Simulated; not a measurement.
The reference is PbTiO$_{3}$ (space group P4mm, No. 99; a = 3.860 Å, c = 4.260 Å).

Computed with plane-wave PAW DFT at the PBEsol level (unnamed code 420 eV), without spin-orbit coupling.

One change was made to it. Results:

The lattice parameter a goes up by 0.0102 Å to 3.871 Å; the smallest direct gap shrinks by 0.53 eV, from 2.36 eV to 1.83 eV.

What was done to the base?
A. pressure 4.2 GPa
B. pressure −1 GPa
C. pressure 18 GPa

A, pressure 4.2 GPa. For comparison, the lattice parameter a in the other runs: pressure 18 GPa gives 3.811 Å; pressure −1 GPa gives 3.829 Å.

Spin-orbit coupling, missing from the scalar runs, can matter with Pb. Load acts through the strain it causes; cell and atoms are relaxed under it. No phonon test of stability was made. No other phases were tried under pressure. All final runs are without spin polarisation.
